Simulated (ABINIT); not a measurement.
ABINIT run on Ag (Fm-3m, 1 atom in the cell): self-consistent single point.

Level of theory: PBE, norm-conserving pseudopotentials (PseudoDojo nc-sr-05 PBE standard) (plane waves; ABINIT).

```yaml
crystal:
  lattice:
    - [0.00000, 2.05523, 2.05523]
    - [2.05523, 0.00000, 2.05523]
    - [2.05523, 2.05523, 0.00000]
  atoms:
    - { symbol: Ag, position: [0.00000, 0.00000, 0.00000] }
```

Reference input (self-consistent single point, DFT, PBE, plane waves, norm-conserving pseudopotentials (PseudoDojo nc-sr-05 PBE standard)): pseudos = [Ag.upf]; ecut = 1116 eV; ixc = 11; occopt = 3; tsmear = 0.00367493 Ha; ngkpt = 8 8 8; nshiftk = 1; shiftk = 0 0 0; potentials = PseudoDojo nc-sr-05 PBE standard; nband = 15; kptopt = 1; nstep = 100. This run's input differs from it in these lines:

```diff
@@ -18,6 +18,6 @@
 occopt 3
-tsmear 0.00367493
+tsmear 0.00073499
 nband 15
 kptopt 1
-ngkpt 8 8 8
+ngkpt 9 9 9
 nshiftk 1
```

The program printed (abridged):

```
--- !BeginCycle
solver: {iscf: 7, nstep: 100, nline: 4, wfoptalg: 0, }
tolerances: {toldfe: 1.00E-09, }
...

     iter   Etot(hartree)      deltaE(h)  residm     vres2
 ETOT  1  -154.96179544052    -1.550E+02 1.847E-01 5.585E+01
 ETOT  2  -155.00351451062    -4.172E-02 1.955E-02 5.879E+01
 ETOT  3  -155.01961338655    -1.610E-02 4.237E-03 7.233E-02
 ETOT  4  -155.01963606623    -2.268E-05 1.985E-03 4.495E-04
 ETOT  5  -155.01963608976    -2.353E-08 8.503E-04 1.259E-05
 ETOT  6  -155.01963609206    -2.302E-09 4.129E-04 8.388E-07
 ETOT  7  -155.01963609225    -1.856E-10 3.364E-04 1.113E-09
 ETOT  8  -155.01963609224     9.209E-12 1.539E-04 4.967E-12
 At SCF step    8, etot is converged :
  for the second time, diff in etot=  9.209E-12 < toldfe=  1.000E-09

 Cartesian components of stress tensor (hartree/bohr^3)
  sigma(1 1)= -7.65588620E-05  sigma(3 2)=  0.00000000E+00
  sigma(2 2)= -7.65588620E-05  sigma(3 1)=  0.00000000E+00
  sigma(3 3)= -7.65588620E-05  sigma(2 1)=  0.00000000E+00

 ----iterations are completed or convergence reached----

 reduced coordinates (array xred) for    1 atoms
       0.000000000000      0.000000000000      0.000000000000
 cartesian forces (eV/Angstrom) at end:
    1     -0.00000000000000    -0.00000000000000    -0.00000000000000
 frms,max,avg= 0.0000000E+00 0.0000000E+00   0.000E+00  0.000E+00  0.000E+00 e/A
 length scales=  1.889726132886  1.889726132886  1.889726132886 bohr
   [... lines left out ...]
 Fermi (or HOMO) energy (hartree) =   0.40564   Average Vxc (hartree)=  -0.46244
 Fermi (or HOMO) energy (eV) =  11.03792   Average Vxc (eV)= -12.58360
   [... lines left out ...]
total_energy        : -1.55019636092240E+02
total_energy_eV     : -4.21829882354345E+03
band_energy         : -1.32810079085622E+01
...

-Cartesian components of stress tensor (GPa)         [Pressure=  2.2524E+00 GPa]
- sigma(1 1)= -2.25243911E+00  sigma(3 2)=  0.00000000E+00
- sigma(2 2)= -2.25243911E+00  sigma(3 1)=  0.00000000E+00
- sigma(3 3)= -2.25243911E+00  sigma(2 1)=  0.00000000E+00

 Calculation completed.
```

The run converged in 8 iterations. Against the reference run the free energy goes down by 40.7 meV/atom and the pressure goes from 3.01 to 2.25 GPa. Mesh and smearing change together here, and both meshes are coarse for a metal: the Fermi level moves from 10.53 to 11.04 eV. These shifts are mainly k-point sampling error, not an effect of the smearing alone, and neither run is converged in k-points.

The starting cell has typed, rounded lattice constants, without a prior relaxation at this level. Its lattice was rescaled by up to half a per cent.
